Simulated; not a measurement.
A computed series for RbBiF6: pressure series

The reference is RbBiF₆ (space group R-3, No. 148; a = 7.712 Å, c = 7.797 Å (hexagonal axes)).

Cell and atoms are relaxed at each pressure.

Method: r2SCAN, no spin-orbit coupling.

Notes on the quantities. enthalpy: H = E + PV relative to the base's energy.

```csv
change,enthalpy,gap character,band gap
base,–,"indirect, L → Γ",3.87 eV
pressure −1 GPa,-0.11 eV/atom,direct at Γ,3.89 eV
pressure 0.3 GPa,+0.03 eV/atom,"indirect, L → Γ",3.87 eV
pressure 0.7 GPa,+0.07 eV/atom,"indirect, L → Γ",3.86 eV
pressure 1.5 GPa,+0.15 eV/atom,"indirect, T → Γ",3.85 eV
pressure 3 GPa,+0.29 eV/atom,"indirect, T → Γ",3.82 eV
pressure 5 GPa,+0.48 eV/atom,"indirect, T → Γ",3.80 eV
pressure 7.5 GPa,+0.69 eV/atom,"indirect, k = (0.143, 0.286, 0.429) in the run's primitive reciprocal basis → Γ",3.78 eV
```

With Bi present, leaving out spin-orbit coupling can change the band edges. Load acts through the strain it causes; cell and atoms are relaxed under it. Stability against distortions was not tested. Competing high-pressure phases were not computed.
